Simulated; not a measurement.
Effect of pressure −1 GPa on Si

The reference is Si (space group Ia-3, No. 206; a = 6.601 Å).

Modification: hydrostatic tension (pressure −1 GPa).

The values are results of an electronic-structure code, PBEsol, PAW, cutoff 420 eV, no spin-orbit coupling, earlier PAW set, not measurements. Settings: 10×10×10 k-points, 0.05 eV Fermi–Dirac smearing.

| quantity | base | changed | shift |
|---|---|---|---|
| volume per atom | 17.98 Å³ | 18.18 Å³ | +0.20 Å³ |
| density | 2.59 g/cm³ | 2.56 g/cm³ | -0.03 g/cm³ |
| lattice parameter a | 6.601 Å | 6.626 Å | +0.025 Å |
| shortest interatomic distance | 2.339 Å | 2.342 Å | +0.003 Å |
| enthalpy H = E + PV relative to the base's energy | – | -0.11 eV/atom | – |
| band gap | zero | zero | – |

Cost of the whole job for the changed cell (relaxation, final SCF and bands): around 50 core-seconds (rough).

Load acts through the strain it causes; cell and atoms are relaxed under it. No phonon test of stability was made. This is not the structure that Si has at room temperature and ambient pressure. A zero or small gap of Si can be the functional's error rather than a property of the material.
